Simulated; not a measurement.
Consider a 16-atom cell of (Al,Mg,Hf)N started in the wurtzite structure, site fractions Al 0.750, Mg 0.125, Hf 0.125, short-range order -0.13 in the first shell of the mixed sites (0 is random, a negative value favours unlike neighbours), space group Cm at the end. Its start:

```yaml
crystal:
  lattice:
    - [-3.20015, -0.01035, -5.11613]
    - [3.20015, -0.01035, -5.11613]
    - [3.20015, -5.59839, -0.01117]
  atoms:
    - { symbol: Hf, position: [0.92772, 0.59417, 0.33356] }
    - { symbol: Mg, position: [0.41289, 0.07522, 0.33767] }
    - { symbol: Al, position: [0.91543, 0.58865, 0.83350] }
    - { symbol: Al, position: [0.42216, 0.08193, 0.83350] }
    - { symbol: Al, position: [0.82691, 0.17091, 0.15929] }
    - { symbol: Al, position: [0.33020, 0.66762, 0.15929] }
    - { symbol: Al, position: [0.83418, 0.16283, 0.67135] }
    - { symbol: Al, position: [0.33880, 0.66522, 0.67357] }
    - { symbol: N, position: [0.72023, 0.38588, 0.33435] }
    - { symbol: N, position: [0.20151, 0.86660, 0.33490] }
    - { symbol: N, position: [0.72958, 0.39713, 0.83184] }
    - { symbol: N, position: [0.22897, 0.89774, 0.83184] }
    - { symbol: N, position: [0.14095, 0.48919, 0.14481] }
    - { symbol: N, position: [0.63400, 0.99614, 0.14481] }
    - { symbol: N, position: [0.16063, 0.46938, 0.69126] }
    - { symbol: N, position: [0.65584, 0.97138, 0.68447] }
```

Methods: PBE (plane waves to 420 eV, PAW); PBE with spin-orbit coupling (plane waves to 420 eV, PAW); HSE06 (plane waves to 420 eV, PAW). Geometries and values that name no level are of the first. Values not marked SOC have no spin–orbit coupling; PBE gaps are too small against experiment. Its k-point mesh 5×5×4, Fermi–Dirac width 0.01 eV. HSE06 ran on meshes of its own (3×3×3); its edges and gaps are taken over the mesh and over extra points off it, mostly where PBE has its edges.

Q: Predict the alloy's volume, bond lengths and gap.

A: 
```
Property                                                                                                                                                                                                                       Value
--------------------------------------------------  --------------------------------------------------------------------------------------------------------------------------------------------------------------------------------
volume per atom                                                                                                                                                                                                             11.45 Å³
Al–N bonds                                                                                                                                                                              1.923 Å on average, from 1.867 to 1.985 (24)
Hf–N bonds                                                                                                                                                                               2.199 Å on average, from 2.006 to 2.801 (5, the longest a far contact that raises the average)
Mg–N bonds                                                                                                                                                                               2.062 Å on average, from 2.030 to 2.125 (4)
check of the structure type                         not passed: over a tenth of the atoms count other neighbours than the ideal type within 1.2 times their shortest bond (scaled by covalent radii), so no mixing enthalpy is given; yet Al, Mg and Hf keep four close N each, as in wurtzite
PBE gap over the mesh and listed points off it                                                                                                                                                                               3.38 eV
HSE06 gap (3×3×3 mesh)                                                                                                                                                                                                       4.64 eV
PBE+SOC gap (5×5×4 mesh; PBE there: 3.39 eV)                                                                                                                                                                                 3.39 eV
```
